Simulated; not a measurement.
Consider a (110) superlattice of 7 layers of GaAs and 7 of ZnSe (both in the zinc blende type), in-plane lattice that of GaAs strained by +1 %; the cell holds Ga7As7Zn7Se7; the substrate's cell, relaxed on its own mesh, departs from cubic by 0.1 %.

These are PBE (plane waves to 420 eV, PAW) values and carry that method's errors. No spin–orbit coupling; PBE gaps are too small against experiment. Its k-point mesh 8×6×1, Fermi–Dirac width 0.01 eV.

Problem. Predict its period and gap.

Solution. The period is 28.26 Å and the in-plane lattice vector is 4.105 Å. The strain of bulk GaAs held on this lattice, in plane and along the normal comes out as +1.03 and +0.93 %, then -0.43 %, the strain of bulk ZnSe held on this lattice, in plane and along the normal is +1.26 and +1.16 %, then -0.80 % and the PBE gap of the superlattice over the mesh and listed points off it comes out as 0.27 eV.
